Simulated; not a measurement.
Start of a relaxation of Ga(P,As) alloy cell Ga4As3P (zinc blende start), prepared with a machine-learned potential:

```
CELL_PARAMETERS angstrom
      0.00147     5.68255     5.68086
      5.68233     0.00000     5.68233
      5.68086     5.68255     0.00147
ATOMIC_POSITIONS crystal
  Ga 0.99050 0.00950 0.99050
  Ga 0.00460 0.00599 0.50460
  Ga 0.00054 0.49946 0.00054
  Ga 0.00459 0.48482 0.50460
  Ga 0.50460 0.00599 0.00460
  Ga 0.49050 0.00950 0.49050
  Ga 0.50460 0.48482 0.00459
  Ga 0.50054 0.49946 0.50054
  As 0.12493 0.12427 0.12493
  P  0.12528 0.12472 0.62528
  As 0.12493 0.62587 0.12493
  As 0.12463 0.62537 0.62463
  P  0.62528 0.12472 0.12528
  As 0.62493 0.12427 0.62493
  As 0.62463 0.62537 0.12463
  As 0.62493 0.62587 0.62493
```

These are PBE (plane waves to 420 eV, PAW) values and carry that method's errors. No spin–orbit coupling. Its k-point mesh 4×4×4, Fermi–Dirac width 0.01 eV.

Held fixed: nothing of the cell; free forces relaxed under 0.03 eV/Å.

What does it relax into, and how much energy is released?

The energy falls by 0.098 eV, and the end has space group Amm2, which the start had and the run cannot lower.

```
CELL_PARAMETERS angstrom
     -0.00010     5.68275     5.68205
      5.68195     0.00000     5.68195
      5.68205     5.68275    -0.00010
ATOMIC_POSITIONS crystal
  Ga 0.99540 0.00460 0.99540
  Ga 0.00231 0.00319 0.50231
  Ga 0.00017 0.49983 0.00017
  Ga 0.00231 0.49219 0.50231
  Ga 0.50231 0.00319 0.00231
  Ga 0.49540 0.00460 0.49540
  Ga 0.50231 0.49219 0.00231
  Ga 0.50017 0.49983 0.50017
  As 0.12505 0.12484 0.12505
  P  0.12497 0.12503 0.62497
  As 0.12505 0.62505 0.12505
  As 0.12472 0.62528 0.62472
  P  0.62497 0.12503 0.12497
  As 0.62505 0.12484 0.62505
  As 0.62472 0.62528 0.12472
  As 0.62505 0.62505 0.62505
```
